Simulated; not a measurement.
Input for (SrTiO3)4/(KNbO3)4 cubic perovskite (001) superlattice on SrTiO3 (KNbO3 held in this type, which need not be the stable form; untilted, as the cell's symmetry holds it, where a distortion can lie lower; ending in P4mm with a mean c/a of 1.07, so no longer cubic):

Input:
```yaml
crystal:
  lattice:
    - [3.936474429, 0.0, 0.0]
    - [0.0, 3.936474429, 0.0]
    - [0.0, 0.0, 32.307065262]
  atoms:
    - { symbol: Sr, position: [0.0, 0.0, 0.0] }
    - { symbol: O, position: [0.5, 0.5, 0.0] }
    - { symbol: Ti, position: [0.5, 0.5, 0.0609228] }
    - { symbol: O, position: [0.5, 0.0, 0.0609228] }
    - { symbol: O, position: [0.0, 0.5, 0.0609228] }
    - { symbol: Sr, position: [0.0, 0.0, 0.1218456] }
    - { symbol: O, position: [0.5, 0.5, 0.1218456] }
    - { symbol: Ti, position: [0.5, 0.5, 0.1827684] }
    - { symbol: O, position: [0.5, 0.0, 0.1827684] }
    - { symbol: O, position: [0.0, 0.5, 0.1827684] }
    - { symbol: Sr, position: [0.0, 0.0, 0.2436912] }
    - { symbol: O, position: [0.5, 0.5, 0.2436912] }
    - { symbol: Ti, position: [0.5, 0.5, 0.3046141] }
    - { symbol: O, position: [0.5, 0.0, 0.3046141] }
    - { symbol: O, position: [0.0, 0.5, 0.3046141] }
    - { symbol: Sr, position: [0.0, 0.0, 0.3655369] }
    - { symbol: O, position: [0.5, 0.5, 0.3655369] }
    - { symbol: Ti, position: [0.5, 0.5, 0.4264597] }
    - { symbol: O, position: [0.5, 0.0, 0.4264597] }
    - { symbol: O, position: [0.0, 0.5, 0.4264597] }
    - { symbol: K, position: [0.0, 0.0, 0.4889597] }
    - { symbol: O, position: [0.5, 0.5, 0.4889597] }
    - { symbol: Nb, position: [0.5, 0.5, 0.5530369] }
    - { symbol: O, position: [0.5, 0.0, 0.5530369] }
    - { symbol: O, position: [0.0, 0.5, 0.5530369] }
    - { symbol: K, position: [0.0, 0.0, 0.6171141] }
    - { symbol: O, position: [0.5, 0.5, 0.6171141] }
    - { symbol: Nb, position: [0.5, 0.5, 0.6811912] }
    - { symbol: O, position: [0.5, 0.0, 0.6811912] }
    - { symbol: O, position: [0.0, 0.5, 0.6811912] }
    - { symbol: K, position: [0.0, 0.0, 0.7452684] }
    - { symbol: O, position: [0.5, 0.5, 0.7452684] }
    - { symbol: Nb, position: [0.5, 0.5, 0.8093456] }
    - { symbol: O, position: [0.5, 0.0, 0.8093456] }
    - { symbol: O, position: [0.0, 0.5, 0.8093456] }
    - { symbol: K, position: [0.0, 0.0, 0.8734228] }
    - { symbol: O, position: [0.5, 0.5, 0.8734228] }
    - { symbol: Nb, position: [0.5, 0.5, 0.9375] }
    - { symbol: O, position: [0.5, 0.0, 0.9375] }
    - { symbol: O, position: [0.0, 0.5, 0.9375] }
basis:
  ecutwfc: 420
  ecutrho_ratio: 4
  xc_grid: 2
kpoints:
  mp_grid: { grid: [9, 9, 1] }
hamiltonian:
  xc: pbe
  dispersion: none
  pseudopotentials: { kind: paw }
scf:
  n_extra_bands: 42
  occupations: { method: fermi_dirac, width: 0.05 }
output:
  forces: true
  stress: true
  eigenstates:
    kpoints:
      - [0, 0, 0]
      - [0, 0, 0.5]
      - [0.5, 0.5, 0]
      - [0.5, 0, 0]
      - [0, 0.5, 0]
    e_range: [-4.0, 6.0]
    localisation: true
relax:
  f_tol: 0.02
  max_steps: 60
  cell: { fix: [a, b, angles], stress_tol: 0.08 }
```

Calculation: PBE (plane waves to 420 eV, PAW). Scalar-relativistic, without spin–orbit coupling; the runs are not spin-polarised. Its k-point mesh 9×9×1, Fermi–Dirac width 0.05 eV.

Task: What does the end of the output print (band table and long remarks left out, numbers rounded to eight decimals)?

Result: 
```
SCF converged after 6 iterations
Free energy (F): -62208.064046 eV
Harris-Foulkes:  -62208.064046 eV  (|F-HF|=5.82e-11)
Internal energy: -62208.064014 eV  (E = F + TS)
E sigma→0 (E₀):  -62208.064030 eV
Entropy (-TS):   -0.000032 eV (-0.001 meV/atom)
Fermi energy:    9.519989 eV
--- Per-component energies (eV) ---
  E_band       = -1934.784420
  E_kinetic    = 8880.314083
  E_local      = -23205.776634  (includes V_loc(G=0)·N_el)
  E_nonlocal   = 2476.904641
  E_hartree    = 8533.945601
  E_xc         = -4117.029035
  E_vxc        = -4933.070231  (∫ρ·V_xc dr)
  E_paw        = -34164.146894  (= ΣΔE_a)
  E_vpaw       = -2221.107342  (= ΣTr[D̂ρ^β])
  E_aug_tail   = 0.058913  (compensation charges beyond the density's cutoff)
  E_ewald      = -20612.334688
  E_smearing   = -0.000032  (= −TS)
  E_closure    = 0.000000  (closes the sum)
  Σ components = -62208.064046   (vs F -62208.064046, Δ=0.00e0)
--- Forces (eV/Å), atoms counted from 1 ---
  atom   1  Sr    0.00000000     0.00000000    -0.00504197
  atom   2  O      0.00000000    0.00000000     0.00742747
  atom   3  Ti    0.00000000     0.00000000    -0.00443935
  atom   4  O      0.00000000    0.00000000     0.00077704
  atom   5  O     0.00000000     0.00000000     0.00077704
  atom   6  Sr    0.00000000     0.00000000    -0.00501575
  atom   7  O      0.00000000    0.00000000     0.01172761
  atom   8  Ti    0.00000000     0.00000000    -0.00723446
  atom   9  O      0.00000000    0.00000000    -0.00032316
  atom  10  O     0.00000000     0.00000000    -0.00032316
  atom  11  Sr    0.00000000     0.00000000    -0.00158572
  atom  12  O      0.00000000    0.00000000     0.00764150
  atom  13  Ti    0.00000000     0.00000000    -0.00249234
  atom  14  O      0.00000000    0.00000000     0.00006919
  atom  15  O     0.00000000     0.00000000     0.00006919
  atom  16  Sr     0.00000000    0.00000000     0.00014973
  atom  17  O     0.00000000     0.00000000    -0.00355312
  atom  18  Ti    0.00000000     0.00000000    -0.00178977
  atom  19  O      0.00000000    0.00000000     0.00094608
  atom  20  O     0.00000000     0.00000000     0.00094608
  atom  21  K     0.00000000     0.00000000    -0.00041120
  atom  22  O     0.00000000     0.00000000    -0.00592971
  atom  23  Nb     0.00000000    0.00000000     0.00488746
  atom  24  O      0.00000000    0.00000000    -0.00049621
  atom  25  O     0.00000000     0.00000000    -0.00049621
  atom  26  K      0.00000000    0.00000000     0.00516596
  atom  27  O     0.00000000     0.00000000    -0.00747942
  atom  28  Nb     0.00000000    0.00000000     0.00300415
  atom  29  O      0.00000000    0.00000000    -0.00012100
  atom  30  O     0.00000000     0.00000000    -0.00012100
  atom  31  K      0.00000000    0.00000000     0.00414670
  atom  32  O     0.00000000     0.00000000    -0.00634094
  atom  33  Nb     0.00000000    0.00000000     0.00060113
  atom  34  O      0.00000000    0.00000000     0.00046176
  atom  35  O     0.00000000     0.00000000     0.00046176
  atom  36  K      0.00000000    0.00000000     0.00727639
  atom  37  O      0.00000000    0.00000000     0.00017616
  atom  38  Nb    0.00000000     0.00000000    -0.00453355
  atom  39  O      0.00000000    0.00000000     0.00048505
  atom  40  O     0.00000000     0.00000000     0.00048505
  max |Σ_I F_I| component: 4.55e-5 eV/Å
--- Stress (GPa, compression-positive) ---
        1.108784       0.000000       0.000000
        0.000000       1.108784       0.000000
        0.000000       0.000000       0.019640
  P = ⅓ Tr σ = 0.7457 GPa (7.457 kbar)
--- Relaxed structure (23 steps of the walk, 21 accepted, 3 SCFs on fresh bases) ---
  F+E_penalty+E_count = -62208.06404626 eV   max|allowed force component| = 1.173e-2 eV/Å   (the final SCF, on the basis selected at the relaxed cell)
  cell:  # Å, volume = 521.2569 Å³
    - [3.93647443, 0.0, 0.0]
    - [0.0, 3.93647443, 0.0]
    - [0.0, 0.0, 33.63852464]
  atoms:
    - { symbol: Sr, position: [0.0, 0.0, 0.00769632] }
    - { symbol: O, position: [0.50000000, 0.50000000, 0.00790090] }
    - { symbol: Ti, position: [0.50000000, 0.50000000, 0.06398371] }
    - { symbol: O, position: [0.50000000, 0.0, 0.06640925] }
    - { symbol: O, position: [0.0, 0.50000000, 0.06640925] }
    - { symbol: Sr, position: [0.0, 0.0, 0.12399871] }
    - { symbol: O, position: [0.50000000, 0.50000000, 0.12533830] }
    - { symbol: Ti, position: [0.50000000, 0.50000000, 0.18168369] }
    - { symbol: O, position: [0.50000000, 0.0, 0.18396752] }
    - { symbol: O, position: [0.0, 0.50000000, 0.18396752] }
    - { symbol: Sr, position: [0.0, 0.0, 0.24146179] }
    - { symbol: O, position: [0.50000000, 0.50000000, 0.24274913] }
    - { symbol: Ti, position: [0.50000000, 0.50000000, 0.29888313] }
    - { symbol: O, position: [0.50000000, 0.0, 0.30135758] }
    - { symbol: O, position: [0.0, 0.50000000, 0.30135758] }
    - { symbol: Sr, position: [0.0, 0.0, 0.36027922] }
    - { symbol: O, position: [0.50000000, 0.50000000, 0.36027072] }
    - { symbol: Ti, position: [0.50000000, 0.50000000, 0.41508998] }
    - { symbol: O, position: [0.50000000, 0.0, 0.41798815] }
    - { symbol: O, position: [0.0, 0.50000000, 0.41798815] }
    - { symbol: K, position: [0.0, 0.0, 0.47624196] }
    - { symbol: O, position: [0.50000000, 0.50000000, 0.48712803] }
    - { symbol: Nb, position: [0.50000000, 0.50000000, 0.54085948] }
    - { symbol: O, position: [0.50000000, 0.0, 0.55025311] }
    - { symbol: O, position: [0.0, 0.50000000, 0.55025311] }
    - { symbol: K, position: [0.0, 0.0, 0.60908072] }
    - { symbol: O, position: [0.50000000, 0.50000000, 0.62018322] }
    - { symbol: Nb, position: [0.50000000, 0.50000000, 0.67388069] }
    - { symbol: O, position: [0.50000000, 0.0, 0.68323335] }
    - { symbol: O, position: [0.0, 0.50000000, 0.68323335] }
    - { symbol: K, position: [0.0, 0.0, 0.74213787] }
    - { symbol: O, position: [0.50000000, 0.50000000, 0.75334027] }
    - { symbol: Nb, position: [0.50000000, 0.50000000, 0.80705821] }
    - { symbol: O, position: [0.50000000, 0.0, 0.81630713] }
    - { symbol: O, position: [0.0, 0.50000000, 0.81630713] }
    - { symbol: K, position: [0.0, 0.0, 0.87437145] }
    - { symbol: O, position: [0.50000000, 0.50000000, 0.88656289] }
    - { symbol: Nb, position: [0.50000000, 0.50000000, 0.94084156] }
    - { symbol: O, position: [0.50000000, 0.0, 0.94956969] }
    - { symbol: O, position: [0.0, 0.50000000, 0.94956969] }
```

Cost: around 90 core-minutes (rough).
